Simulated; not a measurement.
## Ag2O under a change: tensor shear ε_xy = +0.33 %

Base system: Ag2O (space group Pn-3m, No. 224; a = 4.8124 Å). Axes: x, y, z lie along the cube axes.

Now apply this change: a pure shear with ε_xy = ε_yx = 0.0033, atoms relaxed at fixed cell.

Calculations: PBE, no SOC. Γ-centred 7×7×7 mesh, Fermi–Dirac width 0.05 eV.

```json
[
 {"quantity": "volume per atom", "base": "18.58 Å³", "changed": "18.57 Å³", "shift": "0.000 Å³"},
 {"quantity": "space group", "base": "Pn-3m (No. 224)", "changed": "Cmme (No. 67)", "shift": "–"},
 {"quantity": "shortest interatomic distance", "base": "2.084 Å", "changed": "2.083 Å", "shift": "-0.0004 Å"},
 {"quantity": "energy relative to the base (free energy F)", "base": "0 meV/atom", "changed": "0.0 meV/atom", "shift": "0.0 meV/atom"},
 {"quantity": "band gap", "base": "zero", "changed": "zero", "shift": "–"},
 {"quantity": "stress (xx, yy, zz, yz, xz, xy; compression positive) (rough)", "base": "–", "changed": "(0.0, 0.0, 0.0, 0.0, 0.0, 0.0) GPa", "shift": "–"}
]
```

The mesh was chosen for an insulator and is coarse for the gapless case. Without a gap, meshes like the base's 7×7×7 leave anisotropic stresses uncertain by several tenths of a GPa, and small strain energies with them. The cells carry an imposed strain or load. No phonon test of stability was made. No Hubbard U is applied, and correlation can decide whether such a compound is a metal. All final runs are without spin polarisation. A zero or small gap of Ag2O can be the functional's error rather than a property of the material.
